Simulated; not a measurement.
Consider a 48-atom cell of (Zr,Ti)O2 started in the polar orthorhombic (Pca2_1) structure, site fractions Zr 0.375, Ti 0.625, short-range order 0.00 in the first shell of the mixed sites (0 is random, a negative value favours unlike neighbours), space group P1 at the end. The cell was first relaxed with the learned potential CHGNet, which can take it out of the Pca2_1 type; the PBE relaxation starts from the result:

```xyz
48
Lattice="5.6794 -0.0039 0.0001 -0.0118 9.5542 0.0225 -0.0017 0.0227 10.1381" Properties=species:S:1:pos:R:3 pbc="T T T"
Ti     3.2336     3.6463     1.6414
Ti     3.2009     3.5663     6.4131
Ti     3.2370     8.3876     1.4417
Zr     3.2246     8.4542     6.6626
Ti     5.2757     3.5642     4.0541
Zr     5.1678     3.5197     9.0626
Zr     5.2700     8.3562     4.0108
Ti     5.3196     8.3873     9.1860
Ti     2.4551     1.2029     3.9932
Ti     2.4344     1.2677     9.0850
Ti     2.4142     6.0403     3.9842
Zr     2.4587     5.9330     9.1746
Zr     0.4077     1.2347     1.5047
Ti     0.4723     1.2078     6.5594
Ti     0.3480     5.9162     1.5438
Zr     0.3438     5.9569     6.5814
O      4.8272     4.7672     0.6710
O      4.8379     4.5492     5.6482
O      4.9061     9.3533     0.6677
O      4.9739     9.4850     5.7923
O      3.4949     4.7060     3.1932
O      3.6095     4.6083     8.0714
O      3.6053     9.5260     3.1475
O      3.5928     9.5511     8.3899
O      0.8902     0.1655     3.1996
O      0.7653     0.0850     8.2166
O      0.6592     4.9343     3.2054
O      0.7931     4.8780     8.2857
O      2.1346     0.0776     0.6257
O      2.0617     0.2373     5.6168
O      2.0067     4.8130     0.7780
O      2.0831     4.8216     5.6769
O      2.1242     2.3418     2.3819
O      2.1336     2.2579     7.4058
O      2.1300     7.0831     2.3901
O      2.0058     7.0538     7.4658
O      0.8411     2.2076    -0.2599
O      0.7045     2.3205     4.8485
O      0.7099     7.0581    -0.1147
O      0.8919     7.0502     4.8909
O      3.5404     2.4640    -0.1096
O      3.5509     2.4926     4.8238
O      3.6057     7.3741    -0.1140
O      3.6214     7.1824     4.9119
O      4.8766     2.6468     2.3798
O      4.9617     2.4070     7.2957
O      4.9311     7.2163     2.2998
O      4.8525     7.3298     7.5928
```

Level of theory: PBE (plane waves to 420 eV, PAW). Scalar-relativistic, without spin–orbit coupling; the runs are not spin-polarised; PBE gaps are too small against experiment. Its k-point mesh 4×2×2, Fermi–Dirac width 0.01 eV.

Question: Predict the alloy's volume, bond lengths and gap.

Answer: volume per atom: 11.35 Å³
O–Ti bonds: 2.012 Å on average, from 1.836 to 2.319 (60)
O–Zr bonds: 2.108 Å on average, from 2.012 to 2.272 (36)
check of the structure type: not passed: over a tenth of the atoms count other neighbours than the ideal type within 1.2 times their shortest bond (scaled by covalent radii), so the values are those of a distorted cell that has left the Pca2_1 type, and no mixing enthalpy is given
PBE gap over the mesh and listed points off it: 2.88 eV
